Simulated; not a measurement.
Rock-salt ZnO (high-pressure phase), treated with BLYP (PAW).

Run with plane-wave cutoff 520 eV, 14×14×14 k mesh, Fermi–Dirac smearing 0.01 eV, scalar-relativistic PAW data made under PBE.

The volume scan:

```tsv
V (Å³/atom)	E − E_lowest (meV/atom)
9.899	19.81
10.110	8.44
10.320	2.01
10.531	0.00
10.741	1.95
10.952	7.44
11.163	16.09
```

What bulk modulus B0 and pressure derivative B′ does a third-order Birch–Murnaghan fit give?

V0 = 10.529 Å³/atom, B0 = 150 GPa, B′ = 4.6 (fit to the energies at full precision).

Note: the relaxation could not lower the start's symmetry, so the cell can be a saddle point above a distorted one.

Static lattice: no zero-point or thermal effects.
